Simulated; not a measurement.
Band offsets of GaP less AlP at a (001) junction, both in the zinc blende type on the lattice of AlP strained by +1 %, plain interfaces, from a 6/6 superlattice relaxed at PBE. Every level ran on that geometry; hybrids on coarser meshes.

Levels used, each named beside its values: PBE (plane waves to 420 eV, PAW); PBE with spin-orbit coupling (plane waves to 420 eV, PAW); HSE06 (plane waves to 420 eV, PAW); HSE06 with spin-orbit coupling (plane waves to 420 eV, PAW). Geometries and values that name no level are of the first. Values not marked SOC have no spin–orbit coupling; PBE gaps are too small against experiment. Its k-point mesh 6×6×1, Fermi–Dirac width 0.01 eV. HSE06 ran on meshes of its own (5×5×4, 4×4×1, 4×4×3); its edges and gaps are taken over the mesh and over extra points off it, mostly where PBE has its edges.

```
level                     valence offset (eV)  conduction offset (eV)  alignment
------------------------  -------------------  ----------------------  ---------
PBE                                     +0.48                   +0.36    type II
PBE+SOC                                 +0.48                   +0.37    type II
HSE06 edges, PBE line-up                  [?]                     [?]        [?]
HSE06                                     [?]                     [?]          –
HSE06+SOC                                 [?]                     [?]        [?]
```

Q: Fill in the missing entries.

A: 
- HSE06 edges, PBE line-up, valence offset (eV): +0.53
- HSE06 edges, PBE line-up, conduction offset (eV): +0.52
- HSE06 edges, PBE line-up, alignment: type II
- HSE06, valence offset (eV): +0.53
- HSE06, conduction offset (eV): +0.52
- HSE06+SOC, valence offset (eV): +0.53
- HSE06+SOC, conduction offset (eV): +0.54
- HSE06+SOC, alignment: type II

Against the last row, PBE's valence offset differs by -0.05 eV and its conduction offset by -0.18 eV (PBE less that row).
